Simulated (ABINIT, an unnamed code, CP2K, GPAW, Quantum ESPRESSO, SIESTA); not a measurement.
One structure in several programs: CsPbBr3 (Pm-3m, 5 atoms in the cell)

Self-consistent single point.

```
CsPbBr3
1.0
    5.87000     0.00000     0.00000
    0.00000     5.87000     0.00000
    0.00000     0.00000     5.87000
Cs Pb Br
1 1 3
Direct
  0.00000   0.00000   0.00000
  0.50000   0.50000   0.50000
  0.50000   0.00000   0.50000
  0.00000   0.50000   0.50000
  0.50000   0.50000   0.00000
```

All programs got the same cell, k-point mesh and kind of occupations (in the unnamed code's words: kpoints.mp_grid.grid = 3 3 3; scf.occupations.method = fermi_dirac; scf.occupations.width = 0.01 eV); potentials, basis and cutoffs are each program's usual ones.

```json
[
 {"code": "Quantum ESPRESSO", "model": "PBE, PseudoDojo standard norm-conserving (PBE) pseudopotentials", "pressure (GPa)": "1.10", "k-points": "4", "cutoff": "65 Ry"},
 {"code": "GPAW", "model": "PBE, GPAW PAW datasets PBE (gpaw-data 1.0.1)", "pressure (GPa)": "1.08", "k-points": "4", "cutoff": "550 eV"},
 {"code": "CP2K", "model": "PBE, GPW, DZVP-MOLOPT-SR-GTH basis, GTH-PBE potentials (GTH_POTENTIALS)", "pressure (GPa)": "1.26", "k-points": "14", "cutoff": "grid 500 Ry"},
 {"code": "ABINIT", "model": "PBE, PAW (JTH v2.0 PBE PAW)", "pressure (GPa)": "1.06", "k-points": "4", "cutoff": "21 Ha"},
 {"code": "unnamed code", "model": "PBE, default PAW files", "pressure (GPa)": "1.13", "k-points": "4", "cutoff": "420 eV"},
 {"code": "SIESTA", "model": "GGA PBE, numerical atomic orbitals DZP, PseudoDojo PBE standard norm-conserving potentials (rewritten from UPF to PSML)", "pressure (GPa)": "0.52", "k-points": "14", "cutoff": "grid 350 Ry"}
]
```

The spread over the programs that give each value: pressure within 0.74 GPa.

The starting cell has typed, rounded lattice constants, without a prior relaxation at this level. On the unnamed code's run: Spin-orbit coupling is off. A gap is left out here, as mesh or smearing make it unsure.

Problem. Why do the programs differ, and what cannot be compared?

Solution. Differences of this kind can come from the potentials, where these differ, and from what each basis and cutoff leave unconverged. The valence holds different numbers of electrons (Quantum ESPRESSO 44, GPAW 44, CP2K 34, ABINIT 44, the unnamed code 44, SIESTA 44). The zero of total energies and Fermi levels follows the potentials and each program's conventions, so they are not compared here. CP2K and SIESTA use small atom-centred bases, whose incompleteness enters pressures, forces and empty levels differently from a plane-wave cutoff. The unnamed code's pressure is given at a fixed set of plane waves, as the other plane-wave codes print theirs. The programs reduce the same mesh by symmetry to different extents, which changes the work and not the result.

The shared mesh is coarse (it stands for a supercell whose shortest vector is 18 Å), so the values are not converged in it.

This mesh misses zone-boundary points where a band edge of such crystals can lie, so no gaps are given.

Left out of this page: Elk and FLEUR (not drawn, or without a comparable value).

Keys are those of the unnamed code.
